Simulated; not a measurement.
A periodic model of molten In9Al9Zn9O36: The frame is taken from the liquid, at a set temperature of 2100 K (mean kinetic temperature of the stretch 2150 K), run with the CHGNet potential and a short-range wall. O atoms were pushed apart under 1.9 Å during the dynamics, to hinder bonds among them. The volume is set by the preparation, not predicted. It is a model cell: composition and starting density were chosen by hand, and all elements were melted together. Levels lie close to the Fermi energy in this frame, and no moments were tried. The stretch lasted under a few ps.

```
CELL_PARAMETERS angstrom
      9.20974     0.00000     0.00000
      0.00000     9.20974     0.00000
      0.00000     0.00000     9.20974
ATOMIC_POSITIONS crystal
  In 0.68450 0.16415 0.84178
  In 0.53097 0.85943 0.94419
  In 0.93439 0.05560 0.15895
  In 0.91658 0.40953 0.99323
  In 0.36083 0.05601 0.62530
  In 0.02175 0.88162 0.51550
  In 0.54970 0.66975 0.56881
  In 0.70084 0.99425 0.51426
  In 0.89797 0.58977 0.60166
  Al 0.70934 0.34592 0.37880
  Al 0.46533 0.34187 0.61961
  Al 0.20223 0.57039 0.11052
  Al 0.01507 0.07298 0.80868
  Al 0.49027 0.54283 0.22035
  Al 0.67983 0.56280 0.92842
  Al 0.43266 0.32435 0.97688
  Al 0.20701 0.52681 0.48081
  Al 0.37626 0.84494 0.33058
  Zn 0.17139 0.78879 0.85824
  Zn 0.97219 0.46674 0.29382
  Zn 0.27587 0.19061 0.28142
  Zn 0.59166 0.15317 0.21790
  Zn 0.81072 0.71568 0.25146
  Zn 0.20709 0.41937 0.78526
  Zn 0.10740 0.22909 0.54169
  Zn 0.26131 0.95684 0.05579
  Zn 0.88429 0.77637 0.88377
  O  0.07705 0.42899 0.60541
  O  0.79917 0.51292 0.40452
  O  0.57859 0.36458 0.25978
  O  0.84671 0.03544 0.72452
  O  0.32094 0.27715 0.49339
  O  0.63994 0.18747 0.42632
  O  0.32106 0.52058 0.62547
  O  0.55126 0.15720 0.66774
  O  0.22492 0.75858 0.06257
  O  0.75610 0.76965 0.55517
  O  0.35682 0.30408 0.79439
  O  0.93689 0.62460 0.09434
  O  0.54544 0.66031 0.82809
  O  0.55331 0.10145 0.02958
  O  0.31136 0.21698 0.08478
  O  0.38463 0.48445 0.06005
  O  0.62107 0.37689 0.92615
  O  0.14243 0.06424 0.68586
  O  0.42673 0.90482 0.15285
  O  0.03612 0.75620 0.73128
  O  0.11834 0.50386 0.94568
  O  0.21142 0.99365 0.40569
  O  0.84883 0.54142 0.82265
  O  0.36691 0.95244 0.80651
  O  0.61546 0.44299 0.58309
  O  0.65495 0.64859 0.12569
  O  0.19672 0.47860 0.29192
  O  0.05079 0.97155 0.96201
  O  0.48906 0.88463 0.48551
  O  0.88687 0.26203 0.25497
  O  0.90238 0.20618 0.90352
  O  0.73603 0.90331 0.02054
  O  0.07209 0.66948 0.43099
  O  0.85085 0.91559 0.33658
  O  0.43027 0.66121 0.35589
  O  0.93970 0.07328 0.45798
```

Computed with PBE, scalar-relativistic without spin-orbit coupling (plane waves to 420 eV, PAW). Sampling: the zone centre alone; Fermi-Dirac width 0.1 eV; no spin polarisation. One k-point is coarse where levels lie close to the Fermi energy, as here: forces can move by some tenths of an eV/Å on a denser mesh.

Task: What static pressure (without the ions' kinetic part) does the frame have on this sampling and cutoff?

Result: 4.84 GPa

Task: Which atoms bear the largest forces, and how large is the r.m.s. force component?

Result: O30 (5.58 eV/Å along [-0.60, 0.60, -0.52]), O51 (4.85 eV/Å along [-0.03, -0.65, 0.76]), Al10 (3.95 eV/Å along [0.70, 0.48, 0.53]), O43 (3.92 eV/Å along [-0.09, 0.78, 0.62]), O61 (3.92 eV/Å along [-0.21, -0.53, -0.82]), Al13 (3.89 eV/Å along [-0.89, 0.24, 0.39]), Al14 (3.87 eV/Å along [0.69, -0.35, -0.64]), O63 (3.79 eV/Å along [0.21, 0.87, 0.44]). The r.m.s. component is 1.44 eV/Å.
